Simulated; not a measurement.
Start from GaP in the zinc blende structure (space group F-43m, No. 216).

Space group F-43m (No. 216); a = 5.4517 Å, b = 5.4517 Å, c = 5.4517 Å, α = 90.00°, β = 90.00°, γ = 90.00°

| atom | site | symmetry | x | y | z |
|---|---|---|---|---|---|
| P | 4c | -43m | 0.2500 | 0.2500 | 0.2500 |
| Ga | 4a | -43m | 0.0000 | 0.0000 | 0.0000 |
(The calculation used a cell of 2 atoms; values per cell refer to that cell.)

The other end (x = 1) is GaAs in the zinc blende structure (space group F-43m, No. 216): 22.73 Å³/atom, gap 0.97 eV.

The values are results of r2SCAN, PAW, 500 eV (no spin-orbit coupling), earlier PAW set, not measurements.

Before the change:

| Quantity | Result |
|---|---|
| Valence-band top at Γ | 0.00, 0.00, 0.00 eV |
| Shortest interatomic distance | 2.361 Å |

Now apply this change: As replaces 50.0 % of the P, ordered in a cell of 4 atoms (starting symmetry R3m) and fully relaxed.

Tabulated Pauling electronegativity and covalent radius: P 2.19, 1.07 Å; As 2.18, 1.19 Å.

Starting cell:

```
Ga2AsP
1.0
   -2.78035     2.78035     0.00000
   -2.78035     0.00000    -2.78035
   -5.56070    -2.78035     2.78035
P As Ga
1 1 2
Direct
  0.12500   0.12500   0.62500
  0.62500   0.62500   0.12500
  0.00000   0.00000   0.00000
  0.50000   0.50000   0.50000
```

Estimate the effect on the gap character, valence-band top at Γ and shortest interatomic distance.

The gap character (in this cell's own zone, which can be folded) is direct at Γ; the valence-band top at Γ (three highest levels, from the VBM) changes from 0.00, 0.00, 0.00 eV to 0.00, 0.00, -0.11 eV; the shortest interatomic distance is still 2.361 Å.

Each cell is one ordered arrangement of few atoms, which overstates ordering effects compared with a random alloy. No phonon test of stability was made. k-point labels follow each cell's own Brillouin zone.
